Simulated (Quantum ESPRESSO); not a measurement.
A self-consistent single point of a sheet of TiS₂ (3 atoms in the cell) with Quantum ESPRESSO.

Level of theory: PBE+U, PseudoDojo standard norm-conserving (PBE) pseudopotentials (plane waves; Quantum ESPRESSO).

```
TiS2
1.0
    3.42375     0.00000     0.00000
   -1.71187     2.96505     0.00000
    0.00000     0.00000    16.78371
Ti S
1 2
Direct
  0.99754   0.99573   0.50225
  0.33380   0.66061   0.58227
  0.66866   0.34366   0.41548
```

Reference input (self-consistent single point, DFT, PBE, plane waves, PseudoDojo standard norm-conserving (PBE) pseudopotentials): ecutwfc = 85 Ry; occupations = smearing; smearing = gauss; degauss = 0.0099958 Ry; potentials = {Ti: Ti.upf, S: S.upf}; K_POINTS = automatic 8 8 1 0 0 0; conv_thr = 1e-09 Ry; mixing_beta = 0.3. This run's input differs from it in these lines:

```diff
@@ -34,2 +34,4 @@
    0.000000000     0.000000000    16.783707000
+HUBBARD {ortho-atomic}
+U Ti-3d 8
```

Log, with long lists cut:

```
     Self-consistent Calculation

     iteration #  1     ecut=    85.00 Ry     beta= 0.30

     =================== HUBBARD OCCUPATIONS ===================
     ------------------------ ATOM    1 ------------------------
     Tr[ns(  1)] =   1.30058
     eigenvalues:
       0.072  0.078  0.079  0.206  0.215

     Number of occupied Hubbard levels =    1.3006

     negative rho (up, down):  1.768E-08 0.000E+00

     total energy              =    -162.30582938 Ry
     estimated scf accuracy    <       0.82927679 Ry

     iteration #  2     ecut=    85.00 Ry     beta= 0.30

     total energy              =    -162.45413403 Ry
     estimated scf accuracy    <       0.16951269 Ry

     iteration #  3     ecut=    85.00 Ry     beta= 0.30

     total energy              =    -162.48677682 Ry
     estimated scf accuracy    <       0.06242184 Ry

   [... 13 blocks of this kind left out ...]

     iteration # 17     ecut=    85.00 Ry     beta= 0.30

     total energy              =    -162.51825185 Ry
     estimated scf accuracy    <          2.6E-09 Ry

     iteration # 18     ecut=    85.00 Ry     beta= 0.30
     End of self-consistent calculation

     =================== HUBBARD OCCUPATIONS ===================
     ------------------------ ATOM    1 ------------------------
     Tr[ns(  1)] =   2.29872
     eigenvalues:
       0.074  0.084  0.086  0.446  0.459

     Number of occupied Hubbard levels =    2.2987

     the Fermi energy is    -0.1112 ev

!    total energy              =    -162.51825186 Ry
     estimated scf accuracy    <          9.4E-10 Ry
     smearing contrib. (-TS)   =      -0.00000000 Ry
     internal energy E=F+TS    =    -162.51825186 Ry

     Hubbard energy            =       0.42306966 Ry

     convergence has been achieved in  18 iterations

     Forces acting on atoms (cartesian axes, Ry/au):

     atom    1 type  1   force =     0.00169898    0.00642502   -0.04498824
   [... lines left out ...]

     Total force =     0.071003     Total SCF correction =     0.000104

          total   stress  (Ry/bohr**3)                   (kbar)     P=       33.34
   0.00026024   0.00000764  -0.00001711           38.28        1.12       -2.52
   0.00000764   0.00028624   0.00003571            1.12       42.11        5.25
  -0.00001711   0.00003571   0.00013349           -2.52        5.25       19.64

   JOB DONE.
```

The run converged in 18 iterations. Against the reference run the largest force goes from 0.775 to 1.358 eV/Å and a clean gap of 1.87 eV is found on the mesh, where there was none.

The starting cell was generated: these elements placed on a structure prototype, without a prior relaxation; it need not be a known phase or ordering of this composition. Its atoms were displaced at random. Spin polarisation is off. The U value is a test value, and with U on an open shell several self-consistent states can exist. Forces in this geometry exceed 1 eV/Å.

Cost on one core of a shared machine: roughly 3 min.
